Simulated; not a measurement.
Base system: PbTiO3 (space group P4mm, No. 99; a = 3.860 Å, c = 4.260 Å).

Levels (PAW): PBEsol (420 eV, no SOC); r2SCAN (500 eV, without spin-orbit coupling); HSE06 (420 eV, no spin-orbit coupling).

One geometry, relaxed with PBEsol, under each level:

| level | band gap | lowest conduction level above the VBM at special points | pressure |
|---|---|---|---|
| PBEsol | 1.70 eV | Z 1.70 eV; Γ 1.70 eV; X 2.89 eV; R 3.01 eV | 0.00 GPa |
| r2SCAN | 2.05 eV | Z 2.05 eV; Γ 2.05 eV; X 3.46 eV; R 3.34 eV | 1.92 GPa |
| HSE06 | 2.93 eV | Z 2.93 eV; Γ 2.93 eV; X 3.99 eV | – |

Single points use the geometry relaxed with PBEsol. Their cutoffs differ, which shifts pressures a little. The hybrid gap comes from the SCF mesh plus the semilocal run's edge points and a few special points and is an upper bound. With Pb present, leaving out spin-orbit coupling can change the band edges. No phonon test of stability was made. The final runs are not spin-polarised.
